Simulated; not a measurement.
Terminations of the (0001) face of WC-type MoN against the chemical potential of N. Δμ(N) runs from -0.60 eV (Mo-rich) to 0 (N-rich), a span set by the bulk's formation energy; reservoirs: bcc Mo, ½ N2(g). Values are surface energies in J/m², without vibrational terms. Labels give the top and bottom planes; other terminations than these are not in the comparison.

Computed with PBE (plane waves to 420 eV, PAW).

Terminations: N / N (excess 1 N); Mo / Mo (excess 1 Mo).

Problem. Which termination is lowest at each limit, and at what surface energy?

Solution. Mo-rich: N / N (excess 1 N), 1.50 J/m²; N-rich: N / N (excess 1 N), 0.82 J/m².
